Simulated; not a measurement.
# AgCl: strain along the normal

AgCl (rock salt, Fm-3m, 22.087 Å³/atom at rest) under an equal strain ε in the (001) plane with the normal axis free, as in a coherent film. PBE in a plane-wave DFT program (PAW, default set), 420 eV, 10×10×10 Γ-centred mesh, Fermi-Dirac smearing 0.05 eV; ions are relaxed within the symmetry of each cell.

Here s stands for strain and y for normal strain.

| strain (%) | normal strain (%) |
|---|---|
| -3.00 | ? |
| -1.50 | 2.26 |
| -1.00 | 1.48 |
| -0.50 | 0.71 |
| 0.00 | 0.00 |
| 0.50 | -0.69 |
| 1.00 | -1.34 |
| 1.50 | -1.97 |

Taking a straight line for y over the 7 complete rows: Means: s 0, y 0.064. About the means, the sum of products is -9.8650 and the sum of squares of s is 7.0000; the slope is their ratio. Least squares gives y = 0.064 - 1.4093·s. Residuals (row less fit): 0.082, 0.007, -0.059, -0.064, -0.049, 0.005, 0.080; standard error 0.068 (degrees of freedom: 5). The slope, -1.41 ± 0.03, is the elastic response of the normal axis, −2C12/C11 for this plane.

**Question.** Predict the withheld y at s = -3.00 from the fit, and compare with the calculation.

**Answer.** y = 0.064 - 1.4093 × (-3.0) = 4.292%. The calculation gives 4.86%, 0.568% above the prediction (8.3 % of the range of y in the table). The row lies outside the fitted rows, so this is an extrapolation. From the scatter of the fitted rows alone, a prediction at this place has a standard error of 0.106%, so the miss is 5.4 times that.

One order more, fitted to all 13 runs of the series, follows the series as a whole far more closely than a straight line does, so the miss is the next term of a smooth law. Rows are the converged runs of the series near zero and its far end; series whose fitted rows scatter by over a few per cent of the range, as at a crossing or softening among them, aren't shown in this form. Most that stay on the fit to the last digits aren't either.
